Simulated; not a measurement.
**The (332) surface of fcc La in its 1x1 cell, outermost plane spacing 0.56 Å in the ideal cut**

Computed with PBE (plane waves to 420 eV, PAW).

Set-up: 19 atoms, 10.1 Å thick at the start (thin: gaps and levels are the slab's own); mesh 10x3x1; 0.1 eV smearing; dipole correction on; all atoms relaxed; symmetry of the start imposed; no spin, no spin-orbit, no U.

* **surface energy (mean of both faces)**: 0.75 J/m²
* **surface energy before relaxation**: 0.77 J/m²
* **work function of the top face**: 3.05 eV
* **energy released by relaxation**: 0.22 eV
* **cost**: roughly 40 core-minutes
